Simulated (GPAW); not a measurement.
Input and output of a self-consistent single point for the (001) slab of Al (cut from a parent of space group no. 225; 4 atoms in the cell) (GPAW).

Level of theory: PBEsol, GPAW PAW datasets PBEsol (made by gpaw-setup) (plane waves; GPAW).

The change in words: vacuum of 6 angstrom (first run: 14 Å); pbc: True → (True, True, False); poissonsolver: default → dipolelayer xy. Reference geometry:
```
CELL_PARAMETERS angstrom
      2.87237     0.00000     0.00000
     -2.87237     2.87237     0.00000
      0.00000     0.00000    20.09331
ATOMIC_POSITIONS crystal
  Al 0.00000 0.00000 0.44946
  Al 0.00000 0.50000 0.34837
  Al 0.00000 0.00000 0.65163
  Al 0.00000 0.50000 0.55054
```

Reference input (self-consistent single point, DFT PBEsol, plane waves, GPAW PAW datasets PBEsol (made by gpaw-setup)): mode = pw; ecut = 600 eV; xc = PBEsol; kpts = 7 7 1; mesh shift (steps) = 0 0 0; occupations.name = methfessel-paxton; occupations.width = 0.1 eV; occupations.order = 0; nbands = -12; convergence.density = 1e-05 e/electron; convergence.energy = 1e-05 eV/electron; symmetry.symmorphic = false. This run's input differs from it in these lines:

```diff
@@ -1,3 +1,2 @@
 from ase import Atoms
-from ase.units import GPa
 from gpaw import GPAW
@@ -7,8 +6,8 @@
                     [-2.872374, 2.872374, 0.000000],
-                    [0.000000, 0.000000, 20.093310]],
-              scaled_positions=[[0.000000, 0.000000, 0.449458],
-                                [0.000000, 0.500000, 0.348375],
-                                [0.000000, 0.000000, 0.651625],
-                                [0.000000, 0.500000, 0.550542]],
-              pbc=True)
+                    [0.000000, 0.000000, 12.093296]],
+              scaled_positions=[[0.000000, 0.000000, 0.416023],
+                                [0.000000, 0.500000, 0.248071],
+                                [0.000000, 0.000000, 0.751929],
+                                [0.000000, 0.500000, 0.583977]],
+              pbc=(True, True, False))
 
@@ -21,2 +20,3 @@
             symmetry={'symmorphic': False, 'tolerance': 0.0005},
+            poissonsolver={'dipolelayer': 'xy'},
             maxiter=120,
@@ -31,4 +31,2 @@
 print(forces.round(5))
-stress = atoms.get_stress()
-print('Stress (GPa, Voigt):', (stress / GPa).round(4))
```

Output (repeated stretches shortened):

```
     iter     time        total  log10-change:
                         energy   eigst   dens
iter:   1 --:--:--   -15.393708
iter:   2 --:--:--   -15.312317   -1.83  -0.87
iter:   3 --:--:--   -15.261663   -2.88  -0.92
iter:   4 --:--:--   -15.242069   -2.92  -1.06
iter:   5 --:--:--   -15.247383   -3.60  -1.45
iter:   6 --:--:--   -15.228965   -3.46  -1.57
iter:   7 --:--:--   -15.229486   -4.94  -2.30
iter:   8 --:--:--   -15.229093   -5.04  -2.30
iter:   9 --:--:--   -15.229035   -5.92  -2.75
iter:  10 --:--:--   -15.229034c  -6.92  -3.04
iter:  11 --:--:--   -15.229034c  -6.24  -3.06
iter:  12 --:--:--   -15.229032c  -7.76c -3.71
iter:  13 --:--:--   -15.229023c  -8.22c -3.82
iter:  14 --:--:--   -15.229021c  -9.24c -4.25
iter:  15 --:--:--   -15.229021c  -9.51c -4.29
iter:  16 --:--:--   -15.229021c  -9.72c -4.43
iter:  17 --:--:--   -15.229021c  -9.79c -4.51
iter:  18 --:--:--   -15.229022c  -9.87c -4.64
iter:  19 --:--:--   -15.229022c -11.40c -4.99
iter:  20 --:--:--   -15.229022c -11.09c -5.02c
Converged after 20 iterations.

Dipole moment: (0.000000, 0.000000, -0.000000) |e|*Ang

Energy contributions relative to reference atoms: (reference = -26360.510908)

Kinetic:         +9.759716
Potential:       -4.727048
External:        +0.000000
XC:             -20.236116
Entropy (-ST):   -0.012607
Local:           -0.019270
SIC:             +0.000000
--------------------------
Free energy:    -15.235325
Extrapolated:   -15.229022

Dipole-layer corrected work functions: 4.773467, 4.773467 eV

Showing only first 2 kpts
 Kpt  Band  Eigenvalues  Occupancy
  0     4      1.29867    2.00000
  0     5      5.24710    0.00000
  0     6      6.58775    0.00000
  0     7      8.98704    0.00000

  1     4      1.97935    2.00000
  1     5      5.03836    0.00000
  1     6      5.76908    0.00000
  1     7      6.28143    0.00000

Fermi level: 3.13026

No gap
No difference between direct/indirect transitions
Energy (eV): -15.229022

Forces in eV/Ang:
  0 Al    0.00000    0.00000    0.23013
  1 Al    0.00000   -0.00000   -0.23612
  2 Al    0.00000   -0.00000    0.23612
  3 Al    0.00000   -0.00000   -0.23013
```

The run converged in 20 iterations. Against the reference run the free energy drops by 9.3 meV/atom and the largest force goes from 0.223 to 0.236 eV/Å; on the outer layers alone it goes from 0.156 to 0.236 eV/Å. A vacuum of 6 Å is too thin to separate the faces, so these shifts are an artefact of the cell, and the printed work function is not a converged value for Al(001). The full log also holds: “site-packages/gpaw/utilities/gpts.py:44: UserWarning: Initial realspace grid (18,24,70) inconsistent with symmetries.”. The full log also holds: “site-packages/gpaw/utilities/gpts.py:71: UserWarning: Using symmetrized grid: (24,24,70).”.

The starting cell has typed, rounded lattice constants, without a prior relaxation at this level. The slab is cut from that crystal, and its faces are unrelaxed. Its lattice was rescaled by up to half a per cent.

Cost on one core of a shared machine: roughly 30 s.
